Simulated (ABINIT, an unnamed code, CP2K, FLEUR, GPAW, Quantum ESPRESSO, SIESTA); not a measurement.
## Code comparison for N₂ (P4_2/mnm, 4 atoms in the cell)

Self-consistent single point, at a second geometry (lattice scaled by 0.98). First geometry:

```
CELL_PARAMETERS angstrom
      4.14736     0.00000     0.00000
      0.00000     4.14736     0.00000
      0.00000     0.00000     5.42877
ATOMIC_POSITIONS crystal
  N  0.90428 0.90428 0.00000
  N  0.09572 0.09572 0.00000
  N  0.59572 0.40428 0.50000
  N  0.40428 0.59572 0.50000
```

Shared settings, as the unnamed code writes them: kpoints.mp_grid.grid = 6 6 4; scf.occupations.method = fixed. Potentials and cutoffs stand in the table.

```
code                                                                                                                                      model  ΔF from the first geometry (meV/atom)  pressure (GPa)  largest force (eV/Å)  gap on the mesh (eV)           cutoff
----------------  -----------------------------------------------------------------------------------------------------------------------------  -------------------------------------  --------------  --------------------  --------------------  ---------------
unnamed                                                                                                         PBEsol, PAW files made with PBE                                  -16.0           -0.05                 0.136                 6.910          default
CP2K                                                                 PBEsol, GPW, DZVP-MOLOPT-SR-GTH basis, GTH-PBE potentials (GTH_POTENTIALS)                                   16.4            4.31                 3.012                 6.933      grid 400 Ry
FLEUR                                                                           PBEsol, all-electron FLAPW (FLEUR), scalar-relativistic valence                                   -0.2               –                 0.202                 6.933  Kmax 4.8 1/bohr
ABINIT                                                           PBEsol, norm-conserving pseudopotentials (PseudoDojo nc-sr-04 PBEsol standard)                                  -11.7            0.71                 0.264                 6.884            42 Ha
SIESTA            GGA PBEsol, numerical atomic orbitals DZP, PseudoDojo PBEsol standard norm-conserving potentials (rewritten from UPF to PSML)                                    2.4            2.62                 4.183                 6.918      grid 400 Ry
GPAW                                                                                      PBEsol, GPAW PAW datasets PBEsol (made by gpaw-setup)                                  -14.9               –                 0.028                 6.911           950 eV
Quantum ESPRESSO                                                          PBEsol, PseudoDojo standard norm-conserving (PBESOL) pseudopotentials                                  -11.6            0.71                 0.264                 6.884            85 Ry
```

A dash marks a value that a program does not give, or that is left out as unsure.

Gaps are read on the mesh.

The spread over the programs that give each value: ΔF from the first geometry within 32.4 meV/atom; pressure within 4.36 GPa; largest force within 4.155 eV/Å; gap on the mesh within 0.049 eV.

CP2K and SIESTA use small atom-centred bases, whose incompleteness enters pressures, forces and empty levels differently from a plane-wave cutoff. FLEUR treats all electrons, but the usual bases taken here (sphere radii, linearisation, local orbitals, empty states) were not tested for convergence, so the values are no reference for the others. The unnamed code's pressure is given at a fixed set of plane waves, as the other plane-wave codes print theirs; with its correction for the finite basis it is 0.18 GPa (the shift of 0.23 GPa shows how far the cutoff is from converged). The pressure of GPAW is left out: its cutoff lies under the one at which its stress was checked. In the pressure, CP2K (by 3.61) and SIESTA (by 1.91) lie more than 1 GPa from the median of the plane-wave programs.

The starting cell comes from a database of computed structures (which also holds hypothetical and non-ambient phases and stackings), without a prior relaxation at this level. Its lattice was rescaled by a random factor within 2.5 % of one. For this run, on top of that: lattice scaled by 0.98.

Keys are those of the unnamed code.
